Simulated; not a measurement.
Element substitutions in BaF2

Base system: BaF$_{2}$ (space group P6_3/mmc, No. 194; a = 4.358 Å, c = 5.996 Å; a cell from a computed database, its experimental status unchecked).

Each row replaces one element on all its sites; cell and atoms are relaxed.

Level of theory: PBEsol (plane waves to 420 eV, PAW, spin-orbit coupling left out).

Only one of these has a direct gap. Which?
(A) Ba → Mg
(B) F → Br
(C) Ba → Ca

C, Ba → Ca. Computed: F → Br: indirect, Γ → K; Ba → Ca: direct at Γ; Ba → Mg: indirect, M → Γ

Whether these cells are dynamically stable was not tested. The BaBr2, CaF2 and MgF2 cells were made by substitution and are not these compounds' ambient-pressure structures (CaF2 is then fluorite, MgF2 rutile). MgF2 kept its space group but changed shape markedly on relaxing and may have left the parent's structure type.

The program is a quantum-chemistry and plane-wave code.
